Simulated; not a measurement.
Three (110) junctions of the zinc blende or diamond type, all on the lattice of Si.

Plane-wave PAW runs of the program at 420 eV without spin–orbit coupling: superlattices relaxed at PBE give the line-up of the potential, and HSE06 the edges of the strained bulks, on coarser meshes and at the points of PBE's edges. Conduction edges are the lowest valleys, and lattices are PBE's, which mostly lie over measured ones. Materials are held in the type named, stable or not, and perovskites are cubic and untilted by symmetry.

```tsv
junction	valence offset (eV)	conduction offset (eV)
BeTe less AlP	+0.77	+0.61
GaP less BeTe	-0.27	-0.10
```

Question: What does the direct junction give for GaP less AlP, and how well does transitivity hold?

Answer: Valence +0.52 eV and conduction +0.54 eV. The two steps sum to +0.50 eV for the valence edge, so the direct junction departs by +0.02 eV, inside the rough 0.04 eV that the line-ups can be off.
